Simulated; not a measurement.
The reference is C in the diamond structure (space group Fd-3m, No. 227; a = 3.554 Å). Axes: x, y, z lie along the cube axes.

It is then changed as follows: uniaxial strain ε_yy = −0.87 %, all other strain components held at zero; the atoms relax in the strained cell.

Levels (PAW): PBEsol (420 eV, no spin-orbit coupling); r2SCAN (500 eV, no SOC); HSE06 (420 eV, spin-orbit coupling left out).

At the geometry relaxed with PBEsol, these levels gave the following band gaps, in shuffled order: (a) 5.10 eV, (b) 4.16 eV, (c) 3.82 eV.

Task: Match each gap to its level.

Result: (a) HSE06; (b) r2SCAN; (c) PBEsol.

Single points use the geometry relaxed with PBEsol. The hybrid gap comes from the SCF mesh plus the semilocal run's edge points and a few special points and is an upper bound. No phonon test of stability was made.
